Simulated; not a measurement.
Worked example: self-consistent single point of MgPd (P4mm, 2 atoms in the cell) in the unnamed code.

Level of theory: LDA (PW92), default PAW files made with PBE (plane waves; the unnamed code).

The change in words: lattice scaled by 0.98; kpoints.mp_grid.grid: 11 11 11 → 14 14 14. Reference geometry:
```xyz
2
Lattice="3.1396 0.0000 0.0000 0.0000 3.1396 0.0000 0.0000 0.0000 3.1396" Properties=species:S:1:pos:R:3 pbc="T T T"
Mg     0.0000     0.0000     0.0500
Pd     1.5698     1.5698     1.5698
```

Reference input (self-consistent single point, DFT, LDA (PW92), plane waves, default PAW files made with PBE): basis.ecutwfc = 30.9 Ry; kpoints.mp_grid.grid = 11 11 11; hamiltonian.xc = lda; hamiltonian.pseudopotentials = {kind: paw} (the program's default PAW files); scf.occupations.method = gaussian; scf.occupations.width = 0.0073 Ry. This run's input differs from it in these lines:

Unnamed-code input:
```diff
@@ -2,5 +2,5 @@
   lattice:
-    - [3.13960300, 0.00000000, 0.00000000]
-    - [0.00000000, 3.13960300, 0.00000000]
-    - [0.00000000, 0.00000000, 3.13960300]
+    - [3.07681100, 0.00000000, 0.00000000]
+    - [0.00000000, 3.07681100, 0.00000000]
+    - [0.00000000, 0.00000000, 3.07681100]
   atoms:
@@ -11,3 +11,3 @@
 kpoints:
-  mp_grid: { grid: [11, 11, 11] }
+  mp_grid: { grid: [14, 14, 14] }
 hamiltonian:
```

Output, abridged:

```
SCF iter   1: F=—  HF=-8747.657651 eV  |F-HF|=—  |Δ(HF+E_count)|=         —  Δρ=1.16e-2  dr2=3.10e-2  ethr=1.77e-3  ⟨swp⟩=5.0  Hψ=24511  notcnv=0
all-band conjugate gradients solve this SCF's bands
preconditioner: auto → none
SCF iter   2: F=—  HF=-8747.648896 eV  |F-HF|=—  |Δ(HF+E_count)|=   8.76e-3  Δρ=5.59e-3  dr2=8.54e-3  ethr=1.11e-4  ⟨swp⟩=1.6  Hψ=9037  notcnv=0  defer=4
   [... lines left out ...]
SCF iter   4: F=—  HF=-8747.646702 eV  |F-HF|=—  |Δ(HF+E_count)|=   1.15e-5  Δρ=1.76e-4  dr2=8.39e-6  ethr=1.48e-7  ⟨swp⟩=2.0  Hψ=9129  notcnv=0  defer=4
iter 5 did not close the SCF: its close was put off for the readings that it lacked (scf_convergence_deferred on its scf_iter line)
SCF iter   5: F=-8747.646701 eV  HF=-8747.646701 eV  |F-HF|=4.63e-9  |Δ(HF+E_count)|=   9.22e-7  Δρ=2.59e-5  dr2=9.37e-8  ethr=3.00e-8  ⟨swp⟩=2.0  Hψ=6411  notcnv=0  defer=4
SCF iter   6: F=-8747.646701 eV  HF=-8747.646701 eV  |F-HF|=9.23e-9  |Δ(HF+E_count)|=   3.04e-8  Δρ=6.12e-6  dr2=1.22e-8  ethr=3.35e-10  ⟨swp⟩=2.3  Hψ=17666  notcnv=0
SCF 1 converged in 6 iterations: F = -8747.646701 eV  dr2 = 1.22e-8
Free energy (F): -8747.646701 eV
Internal energy: -8747.644324 eV  (E = F + TS)
E sigma→0 (E₀):  -8747.645513 eV
Entropy (-TS):   -0.002377 eV (-1.189 meV/atom)
Fermi energy:    14.852023 eV
--- Forces (eV/Å), atoms counted from 1 ---
  atom   1  Mg     0.00000000     0.00000000    -0.25681649
  atom   2  Pd     0.00000000     0.00000000     0.25711455
--- Stress (GPa, compression-positive) ---
        3.095598       0.000000       0.000000
        0.000000       3.095598       0.000000
        0.000000       0.000000       2.978485
  P = ⅓ Tr σ = 3.0566 GPa (30.566 kbar)
  The stress holds the Pulay correction. Without it, at fixed plane waves, as pw.x and ABINIT print it: P = 3.0371 GPa
```

The run converged in 6 iterations. Against the reference run the free energy drops by 8.4 meV/atom, the pressure goes from -3.49 to 3.06 GPa and the largest force goes from 0.207 to 0.257 eV/Å. The free-energy difference isn't that of compression alone: the k-mesh changed too, and the pressures, of opposite sign and similar size at the two volumes, account for only a small part of the drop. To isolate the effect of volume, compare both cells on the same, converged mesh.

The starting cell comes from a database of computed structures (which also holds hypothetical and non-ambient phases and stackings), without a prior relaxation at this level. Its lattice was rescaled by up to half a per cent. One atom was moved a little off its site on purpose. For this run, on top of that: lattice scaled by 0.98. Spin polarisation is off. With a pressure of about 3 GPa the cell is away from its equilibrium volume at this level. The unnamed code's pressure includes its estimate of the finite-basis (Pulay) stress.
